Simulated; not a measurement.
# Thickness series in hypothetical fluorite TeO2

Start from TeO$_{2}$ in the fluorite structure (space group Fm-3m, No. 225; a hypothetical phase, not in the database extracts checked).

```
TeO2
1.0
    0.00000     2.66168     2.66168
    2.66168     0.00000     2.66168
    2.66168     2.66168     0.00000
Te O
1 2
Direct
  0.00000   0.00000   0.00000
  0.25000   0.25000   0.25000
  0.75000   0.75000   0.75000
```

Cartesian axes are those of the cell as printed.

Free-standing slabs (3 atom(s) a layer) normal to [111] with 15 Å of vacuum; in-plane cell held at bulk. The atoms were relaxed within space group P-3m1 and move off the fluorite sites (shortest Te–O distance 2.06 Å in 4 layers, 2.31 Å in bulk), so the gaps reflect this distortion as well as thickness.

Level of theory: PBEsol, scalar-relativistic without spin-orbit coupling, earlier PAW set.

Before the change:

- Band gap = 0.73 eV

Task: The aim is a band gap between 1.55 eV and 1.71 eV. Which of these changes reaches it?
A) 1 layer
B) 4 layers
C) 3 layers

Result: B, 4 layers. It gives 1.62 eV; 3 layers gives 1.19 eV; 1 layer gives 0.71 eV. Changes not listed may reach it too

With Te present, leaving out spin-orbit coupling can change the band edges. No phonon test of stability was made.
